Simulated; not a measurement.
Start of a relaxation of rock-salt NbN (1 1 0) on diamond (1 1 0) (film strained to the substrate, started from cuts of the bulks and a machine-learned relaxation; slabs C72 and N12Nb12, which can lie off the formulas), prepared with a machine-learned potential:

```xyz
96
Lattice="6.1861 0.0000 0.0092 0.0000 4.3742 0.0057 -1.3363 1.3702 25.9414" Properties=species:S:1:pos:R:3 pbc="T T T"
C      5.6853     2.5768     2.3232
C      1.5585     1.1355     2.2884
C      3.6150     4.0419     2.3231
C      0.0067     1.1227     2.2928
C      2.0759     4.0568     2.3087
C      4.1448     2.5872     2.3234
C      1.5456     3.2839     1.0991
C      3.5825     1.8262     1.1256
C      5.6241     0.3253     1.1408
C      2.1320     1.9400     1.1248
C      4.1643     0.4265     1.1086
C      0.0483     3.3718     1.1387
C      3.6170     4.0388     4.8578
C      5.6784     2.5781     4.8605
C      1.5544     1.1237     4.8486
C      4.1310     2.5786     4.8577
C      0.0072     1.1197     4.8491
C      2.0696     4.0391     4.8532
C      5.6838     0.3962     3.5950
C      1.5577     3.3189     3.5862
C      3.6203     1.8550     3.5948
C      0.0081     3.3060     3.5915
C      2.0674     1.8532     3.5857
C      4.1343     0.3949     3.5936
C      1.5482     1.1161     7.3716
C      3.6103     4.0316     7.3798
C      5.6724     2.5735     7.3804
C      2.0639     4.0322     7.3767
C      4.1259     2.5736     7.3786
C      0.0018     1.1156     7.3701
C      3.6130     1.8472     6.1162
C      5.6751     0.3884     6.1171
C      1.5514     3.3062     6.1129
C      4.1291     0.3897     6.1154
C      0.0051     3.3054     6.1128
C      2.0669     1.8485     6.1123
C     -0.5201     2.5687     9.8922
C      1.5415     1.1103     9.8941
C      3.6037     4.0252     9.9021
C     -0.0044     1.1114     9.8917
C      2.0578     4.0270     9.9000
C      4.1198     2.5678     9.9000
C      1.5453     3.3003     8.6365
C      3.6072     1.8414     8.6376
C      5.6693     4.7583     8.6443
C      2.0608     1.8423     8.6353
C      4.1228     4.7577     8.6431
C     -0.0009     3.3005     8.6339
C      3.5973     4.0194    12.4270
C     -0.5269     2.5694    12.4141
C      1.5346     1.1088    12.4173
C      4.1094     2.5556    12.4221
C     -0.0184     1.1047    12.4143
C      2.0483     4.0213    12.4254
C     -0.5237     4.7549    11.1559
C      1.5390     3.2964    11.1597
C      3.6001     1.8347    11.1577
C     -0.0084     3.2963    11.1546
C      2.0528     1.8363    11.1572
C      4.1149     4.7502    11.1653
C      1.4775     1.0643    14.8836
C      3.5290     3.9359    14.8926
C     -0.5587     2.5157    14.8852
C      2.0539     4.0473    14.9233
C      4.1369     2.6047    14.8742
C      0.0316     1.1748    14.8623
C      3.5924     1.8198    13.6969
C     -0.5378     4.7536    13.7111
C      1.5223     3.2899    13.7001
C      4.0957     4.7377    13.7210
C     -0.0173     3.3030    13.6911
C      2.0505     1.8343    13.6978
N      3.7965     5.0957    17.2714
N      0.7176     4.8278    17.2782
N      2.1995     2.7413    18.4508
N     -0.7589     2.7513    18.3784
N      0.6453     4.9486    20.2880
N      3.7918     4.9208    20.3058
N     -0.9095     2.5952    21.6735
N      2.2333     2.5936    21.6661
N      3.6445     4.7689    23.5425
N      0.7098     4.7636    23.5651
N      2.1584     2.5237    24.6612
N     -0.9031     2.6039    24.7341
Nb     2.2432     4.9390    18.6386
Nb    -0.8313     4.9514    18.5931
Nb     3.8034     2.9329    17.0099
Nb     0.9149     2.6134    16.6623
Nb    -0.8890     4.7550    21.8969
Nb     2.1947     4.7442    21.8622
Nb     0.6723     2.7907    20.1012
Nb     3.7923     2.7693    20.0713
Nb     2.0792     4.7020    25.3002
Nb    -0.9410     4.7521    24.9436
Nb     3.7302     2.5829    23.3756
Nb     0.6329     2.5857    23.3361
```

These are PBE (plane waves to 420 eV, PAW) values and carry that method's errors. Spin–orbit coupling is left out; the runs are not spin-polarised. Its k-point mesh 4×6×1, Fermi–Dirac width 0.05 eV.

Held fixed: cell quantities a, b, gamma; free forces relaxed under 0.04 eV/Å.

Problem. What does it relax into, and how much energy is released?

Solution. The energy falls by 1.675 eV, and the end has space group P1.

```xyz
96
Lattice="6.1858 -0.0002 0.0575 -0.0002 4.3741 0.0383 -1.1339 1.5637 25.9029" Properties=species:S:1:pos:R:3 pbc="T T T"
C      5.8330     2.6611     2.3687
C      1.7040     1.1987     2.2835
C      3.7808     4.1342     2.3815
C      0.1773     1.2357     2.2699
C      2.2534     4.1609     2.3444
C      4.3090     2.6909     2.3707
C      1.7347     3.3935     1.1112
C      3.7695     1.9638     1.1296
C      5.7604     0.3885     1.2536
C      2.3286     2.0731     1.2554
C      4.3099     0.5023     1.0777
C      0.2091     3.4476     1.1306
C      3.7586     4.1149     4.9012
C      5.8213     2.6550     4.9032
C      1.6960     1.1991     4.8469
C      4.2743     2.6578     4.8929
C      0.1527     1.1993     4.8325
C      2.2129     4.1174     4.8809
C      5.8268     0.4697     3.6236
C      1.7103     3.4014     3.6020
C      3.7722     1.9405     3.6194
C      0.1628     3.3924     3.5916
C      2.2277     1.9491     3.6001
C      4.2867     0.4828     3.6118
C      1.6732     1.1772     7.3764
C      3.7355     4.0926     7.4236
C      5.7974     2.6343     7.4290
C      2.1890     4.0935     7.4082
C      4.2507     2.6345     7.4149
C      0.1275     1.1770     7.3625
C      3.7474     1.9172     6.1422
C      5.8088     0.4568     6.1456
C      1.6851     3.3760     6.1334
C      4.2626     0.4588     6.1344
C      0.1392     3.3741     6.1195
C      2.2014     1.9190     6.1244
C     -0.4122     2.6128     9.8975
C      1.6494     1.1553     9.9033
C      3.7119     4.0689     9.9474
C      0.1044     1.1560     9.8900
C      2.1653     4.0714     9.9356
C      4.2269     2.6111     9.9368
C      1.6616     3.3532     8.6604
C      3.7238     1.8943     8.6648
C      5.7851     4.8100     8.7113
C      2.1772     1.8953     8.6509
C      4.2388     4.8102     8.6966
C      0.1156     3.3528     8.6458
C      3.6883     4.0405    12.4702
C     -0.4362     2.5917    12.4271
C      1.6259     1.1362    12.4313
C      4.2003     2.5824    12.4541
C      0.0851     1.1414    12.4122
C      2.1438     4.0541    12.4687
C     -0.4262     4.7867    11.1824
C      1.6381     3.3315    11.1896
C      3.7004     1.8701    11.1854
C      0.0925     3.3321    11.1730
C      2.1537     1.8748    11.1764
C      4.2150     4.7860    11.2224
C      1.5726     1.1310    14.9401
C      3.6318     3.9519    14.9033
C     -0.4875     2.5298    14.9263
C      2.1252     4.0372    15.0370
C      4.1898     2.5765    14.8717
C      0.1360     1.2318    14.7531
C      3.6663     1.8228    13.7070
C     -0.4696     4.7391    13.7416
C      1.6169     3.3125    13.7298
C      4.1895     4.7656    13.7692
C      0.0817     3.3261    13.7090
C      2.1403     1.8683    13.7070
N      3.8687     5.1250    17.3370
N      0.6484     4.9515    17.3038
N      2.2726     2.8593    18.6101
N     -0.8368     2.8607    18.4381
N      0.7926     5.0486    20.2105
N      3.6643     5.0215    20.3129
N     -1.0215     2.8144    21.8023
N      2.2084     2.8238    21.7306
N      3.6890     5.0148    23.4013
N      0.6128     4.9974    23.4808
N      2.0119     2.7438    24.6939
N     -0.9321     2.8435    24.8285
Nb     2.2689     5.0426    18.5044
Nb    -0.8394     5.0425    18.6946
Nb     3.7882     3.0150    16.8968
Nb     0.9761     2.6950    16.7574
Nb    -0.8588     5.0004    21.6835
Nb     2.0903     5.0000    21.9164
Nb     0.5691     2.8630    20.1930
Nb     3.8545     2.8287    20.1688
Nb     2.2361     4.9580    25.2129
Nb    -0.9895     5.0029    24.8632
Nb     3.6451     2.8271    23.5541
Nb     0.5724     2.8173    23.3028
```
